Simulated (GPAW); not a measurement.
**Several settings converged on Lu (P-3m1, 2 atoms in the cell)**

```xyz
2
Lattice="1.7412 -3.0159 0.0000 1.7412 3.0159 0.0000 0.0000 0.0000 5.5222" Properties=species:S:1:pos:R:3 pbc="T T T"
Lu     1.7412     1.0053     1.4306
Lu     1.7412    -1.0053     4.1417
```

Base method: PBE, GPAW PAW datasets PBE (gpaw-data 1.0.1) (plane waves; GPAW 25.7.0).

Base settings: mode = pw; ecut = 800 eV; xc = PBE; kpts = 5 5 3; mesh shift (steps) = 0 0 0; occupations.name = methfessel-paxton; occupations.width = 0.1 eV; occupations.order = 0; nbands = -10; convergence.density = 1e-05 e/electron.

The count of work is k-points × plane waves × bands × iterations; it is no time. Core times come from one kind of shared machine, to one figure; runs under 30 s give none.

**Shifted k-point meshes**

In this ladder: kpts_shift = 0.5 0.5 0.5.

Only quantities that move along the ladder and can be compared are tabulated.

| kpts | free energy less the last step's (meV/atom) | pressure (GPa) | largest difference of a force vector from the last step's (eV/Å) | count of work / last |
|---|---|---|---|---|
| 2 2 1 | 292.34 | 7.32 | 0.095 | 0.028 |
| 3 3 2 | -17.59 | 0.05 | 0.023 | 0.080 |
| 4 4 3 | -6.19 | 0.30 | 0.010 | 0.20 |
| 8 8 4 | 0.00 | 0.31 | 0.000 | 1.0 |

Coarsest kpts that holds the pressure within 0.2 GPa of the last step, with all finer ones: 4 4 3, at 0.20 of the last step's count of work; the step before is off by 0.26 GPa.

Coarsest kpts that holds the forces within 0.02 eV/Å: not settled: the last two steps still differ by 0.010 eV/Å, over half the tolerance, so the ladder does not show it.

Coarsest kpts that holds the free energy within 5 meV/atom: not settled: the last two steps still differ by 6.2 meV/atom, over half the tolerance, so the ladder does not show it.

**The k-point mesh at a smearing width of 0.05 eV**

In this ladder: occupations.width = 0.05 eV.

The second cell is the first with its lattice scaled by 0.98.

Only quantities that move along the ladder and can be compared are tabulated.

```csv
kpts,free energy less the last step's (meV/atom),energy of the compressed cell less the first (meV/atom),pressure (GPa),largest difference of a force vector from the last step's (eV/Å),count of work / last,core time / last (rough)
4 4 2,9.06,30.59,1.08,0.108,0.12,0.1
6 6 3,-0.23,13.82,-0.37,0.022,0.33,0.3
7 7 4,-6.52,18.51,0.02,0.042,0.39,0.5
10 10 6,0.00,18.25,0.11,0.000,1.0,1
```

Coarsest kpts that holds the pressure within 0.2 GPa of the last step, with all finer ones: 7 7 4, at 0.39 of the last step's count of work; the step before is off by 0.48 GPa.

Coarsest kpts that holds the free energy within 5 meV/atom: not settled: the last two steps still differ by 6.5 meV/atom, over half the tolerance, so the ladder does not show it.

Coarsest kpts that holds the forces within 0.02 eV/Å: not settled: the last two steps still differ by 0.042 eV/Å, over half the tolerance, so the ladder does not show it.

On the base run: the starting cell has typed, rounded lattice constants, without a prior relaxation at this level. Its lattice was rescaled by up to half a per cent. One atom was moved a little off its site on purpose. Without a gap this mesh is coarse (it stands for a supercell whose shortest vector is 17 Å).
